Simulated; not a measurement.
## Be2C: response to strain

Start from Be$_{2}$C (space group Fm-3m, No. 225; a = 4.328 Å).

Strains are applied to the cell and any free atomic positions relax.

Calculations: Kohn–Sham DFT with the PBE functional, run with PAW and 420 eV plane waves, no spin-orbit coupling.

Notes on the quantities. energy relative to the base: free energy F.

```csv
isotropic strain (%),energy relative to the base (meV/atom)
-3,37.2
-2.5,25.5
-2,16.1
-1.5,8.9
-1,?
-0.5,1.0
0,0.0
2.5,22.5
3,32.0
```

Task: Fit ΔE = Aε² + Bε³ (ε in %) to the rows shown and predict the withheld row.

Result: Least squares on the printed values gives A = 3.84 and B = -0.096 meV/atom (largest residual 0.1 meV/atom); this predicts 3.9 meV/atom, and the run gives 3.9 meV/atom, in agreement.

No phonon test of stability was made.
